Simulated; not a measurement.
The parent structure is PbF2 in the fluorite structure (space group Fm-3m, No. 225; a = 5.899 Å). Axes: x, y, z lie along the cube axes.

Calculations: unnamed code, PBEsol, PAW, cutoff 420 eV, no spin-orbit coupling.

The change: biaxial strain +1.00 %, plane normal [001], relaxed out of plane (Cartesian); in-plane vectors clamped, the third vector and the atoms free.

Problem. What does the calculation give for the in-plane stress, out-of-plane strain and energy relative to the base after the change?

Solution. The mean in-plane stress (compression positive) comes out as -1.1 GPa; the out-of-plane strain amounts to -1.02 %; the energy increases by 1.2 meV/atom.

No phonon test of stability was made.
